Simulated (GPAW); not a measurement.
A self-consistent single point of SnTe (F-43m, 2 atoms in the cell) with GPAW.

Method of the run: PBEsol, GPAW PAW datasets PBEsol (made by gpaw-setup) (plane waves; GPAW).

The change in words: lattice scaled by 0.98. Reference geometry:
```
CELL_PARAMETERS angstrom
      0.00000     3.61115     3.61115
      3.61115     0.00000     3.61115
      3.61115     3.61115     0.00000
ATOMIC_POSITIONS crystal
  Sn 0.00000 0.00000 0.00000
  Te 0.75000 0.75000 0.75000
```

Reference input (self-consistent single point, DFT PBEsol, plane waves, GPAW PAW datasets PBEsol (made by gpaw-setup)): mode = pw; ecut = 550 eV; xc = PBEsol; kpts = 7 7 7; mesh shift (steps) = 0 0 0; occupations.name = fermi-dirac; occupations.width = 0.1 eV; nbands = -8; convergence.bands = -6; symmetry.symmorphic = false; symmetry.tolerance = 0.0005; maxiter = 100. This run's input differs from it in these lines:

```diff
@@ -5,5 +5,5 @@
 atoms = Atoms(['Sn', 'Te'],
-              cell=[[0.000000, 3.611145, 3.611145],
-                    [3.611145, 0.000000, 3.611145],
-                    [3.611145, 3.611145, 0.000000]],
+              cell=[[0.000000, 3.538922, 3.538922],
+                    [3.538922, 0.000000, 3.538922],
+                    [3.538922, 3.538922, 0.000000]],
               scaled_positions=[[0.000000, 0.000000, 0.000000],
```

Output (repeated stretches shortened):

```
     iter     time        total  log10-change:
                         energy   eigst   dens
iter:   1 --:--:--    -7.968645   +0.31
iter:   2 --:--:--    -7.955489   -1.05  -1.38
iter:   3 --:--:--    -7.886012   -2.06  -1.43
iter:   4 --:--:--    -7.885926   -2.74  -1.70
iter:   5 --:--:--    -7.881049c  -3.32  -1.85
iter:   6 --:--:--    -7.880355c  -4.28  -2.58
iter:   7 --:--:--    -7.880323c  -5.36  -2.83
iter:   8 --:--:--    -7.880436c  -5.30  -2.94
iter:   9 --:--:--    -7.880411c  -6.69  -3.58
iter:  10 --:--:--    -7.880416c  -6.79  -3.71
iter:  11 --:--:--    -7.880418c  -6.68  -3.94
iter:  12 --:--:--    -7.880418c  -7.69c -4.28c
Converged after 12 iterations.

Dipole moment: (3.848307, 3.848307, 3.848307) |e|*Ang

Energy contributions relative to reference atoms: (reference = -352647.811924)

Kinetic:        +11.559508
Potential:      -12.751171
External:        +0.000000
XC:              -6.822442
Entropy (-ST):   -0.016682
Local:           +0.142028
SIC:             +0.000000
--------------------------
Free energy:     -7.888760
Extrapolated:    -7.880418

Showing only first 2 kpts
 Kpt  Band  Eigenvalues  Occupancy
  0     8      1.13170    2.00000
  0     9      1.13170    2.00000
  0    10      4.15932    0.00018
  0    11      4.15932    0.00018

  1     8      0.78242    2.00000
  1     9      1.72095    2.00000
  1    10      3.77608    0.00814
  1    11      4.74107    0.00000

Fermi level: 3.22613

No gap
No difference between direct/indirect transitions
Energy (eV): -7.880418

Forces in eV/Ang:
  0 Sn    0.00000    0.00000   -0.00000
  1 Te    0.00000    0.00000    0.00000

Stress tensor:
     0.001107     0.000000    -0.000000
     0.000000     0.001107     0.000000
    -0.000000     0.000000     0.001107
Stress (GPa, Voigt): [ 0.1773  0.1773  0.1773  0.     -0.      0.    ]
```

The run converged in 12 iterations. GPAW prints stress with tension positive. Against the reference run the free energy falls by 15.1 meV/atom and the pressure goes from -1.59 to -0.18 GPa.

The cell is a hypothetical zinc-blende form of SnTe, which at ambient conditions has the rock-salt structure. It comes from a database of computed structures, without a prior relaxation at this level. For this run, on top of that: lattice scaled by 0.98. The run gives no clean gap (levels at the Fermi energy touch, overlap or are partly filled at this smearing), which alone does not show that the compound is a metal.
